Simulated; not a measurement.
# Note on H-capped Si wires along [110]

Levels: PBE (plane waves to 420 eV, PAW); HSE06 (plane waves to 420 eV, PAW). Each body is periodic along its axis alone, with about 11 Å of vacuum beside it. Idealised models, cut from the bulk lattice. Each keeps the symmetry and the number of atoms a period of its start, and lower forms weren't sought. The period's length differs between wires, from 3.88 to 4.07 Å, so the gaps carry some effect of axial strain beside that of width.

| atoms a period | width (Å) | PBE gap (eV) | HSE06 gap (eV) |
|---|---|---|---|
| 14 | 7.0 | 2.61 | 3.46 |
| 16 | 8.9 | 2.02 | 2.73 |
| 40 | 14.3 | 1.43 | 2.08 |
| 46 | 16.8 | 1.23 | 1.86 |

From 7.0 to 16.8 Å the gap goes from 2.61 to 1.23 eV, falling at each step, as confinement weakens. Between the end members it changes by 16.6 eV Å per unit of 1/width, and a straight line in 1/width through them meets infinite width at 0.2 eV. That is well below bulk silicon's PBE gap, so the line doesn't hold out to large widths.

HSE06, on coarser meshes at PBE's geometry and edge points, widens the gap by 0.63 to 0.85 eV in the 4 members where it ran.
